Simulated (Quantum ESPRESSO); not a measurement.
## Equation of state of zinc-blende BN (space group 216): energy against volume (Quantum ESPRESSO, PBE)

```xyz
2
Lattice="0.0000 1.7754 1.7754 1.7754 0.0000 1.7754 1.7754 1.7754 0.0000" Properties=species:S:1:pos:R:3 pbc="T T T"
B      0.0000     0.0000     0.0000
N      2.6630     2.6630     2.6630
```

Method of the run: PBE, GBRV 1.5 ultrasoft (PBE) pseudopotentials (plane waves; Quantum ESPRESSO). Settings: ecutwfc = 52 Ry; ecutrho = 260 Ry; occupations = smearing; smearing = fermi-dirac; degauss = 0.000734986 Ry; potentials = {B: b_pbe_v1.4.uspp.F.UPF, N: n_pbe_v1.2.uspp.F.UPF}; K_POINTS = automatic 15 15 15 0 0 0; conv_thr = 1e-10 Ry; mixing_beta = 0.5. The cell above is the first row's. The rows scale it uniformly. In all rows fractional positions and the k mesh are held. E is the free energy at the stated smearing, counted from the lowest row.

```
V (Å^3/atom)  E (meV/atom)
------------  ------------
5.596                    ?
5.717                11.41
5.839                 2.56
5.961                 0.00
6.082                 3.17
6.204                11.53
6.326                24.63
6.447                42.02
6.569                63.31
```

Task: Using the third-order Birch-Murnaghan form, a cubic in V^(-2/3), estimate the missing E at V = 5.596 from the other rows, showing the fit.

Result: With u = V^(-2/3) - 0.298, the rows have u = 0.014767, 0.010395, 0.006173, 0.002125, -0.001822, -0.005643, -0.009312, -0.012898. Least squares gives E = 7.014 - 2173.43·u + 168772·u² - 95762·u³. Residuals (row less fit): -0.004, 0.010, -0.006, 0.013, -0.005, -0.040, 0.055, -0.019; standard error 0.037 (degrees of freedom: 4). Its minimum lies at u = 0.006475, so V0 = (0.304475)^(-3/2) = 5.952. There d²E/du² = 333800 and d³E/du³ = -574600, so B0 = (4/9) × 5.952^(-7/3) × 333800 × 0.160218 = 370 GPa (the last factor turns the table's units into GPa), and B0' = 4 + (2/3) × 0.304475 × (-574600)/333800 = 3.7. The program's pressures in the fitted runs (not shown) pass through zero at V = 5.95, 0.08 % from this V0. At the withheld row, u = 0.019260, so E = 7.014 - 2173.43 × 0.019260 + 168772 × 0.019260² - 95762 × 0.019260³ = 27.075 meV/atom. The calculation gives 27.20 meV/atom, 0.125 meV/atom above the prediction (0.2 % of the range of E in the table). The row lies outside the fitted rows, so this is an extrapolation. From the scatter of the fitted rows alone, a prediction at this place has a standard error of 0.107 meV/atom, so the miss is 1.2 times that.

Carrying the step between the two nearest rows on in a straight line would have given 20.19, off by 7.01; series whose last step already gives the withheld value aren't shown. The scan was laid around a cell of about the measured size, scaled by a guess for this functional. The runs keep the symmetry of the cell, so they don't test it for distortions. Cutoffs and mesh are single choices, not tested for convergence of this quantity. Series with a scatter that would blur these digits, or in which a gap closes, are not shown. Nor are scans whose minimum lies at an end fitted in this form.
